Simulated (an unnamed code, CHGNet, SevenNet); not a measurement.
Ti₂Ga (P6₃/mmc, No. 194): equilibrium lattice constant a by level of theory

No measured value is used here.

```tsv
level (code)	value (Å)
CHGNet 0.3.0	4.563
CHGNet-r²SCAN	4.523
SevenNet-l3i5	4.531
LDA (unnamed code)	(withheld)
PBE (unnamed code)	(withheld)
PBEsol (unnamed code)	4.480
```

**Question.** What belongs in the gaps?

**Answer.** 
- LDA (unnamed code), value (Å): 4.434
- PBE (unnamed code), value (Å): 4.535

The unnamed code's density-functional and Hartree–Fock values are scalar-relativistic unless marked +SOC, with PAW data made under PBE.

Machine-learned potentials (CHGNet 0.3.0, CHGNet-r²SCAN, SevenNet-l3i5) are trained on DFT data: a solid inside that data is no test of them.
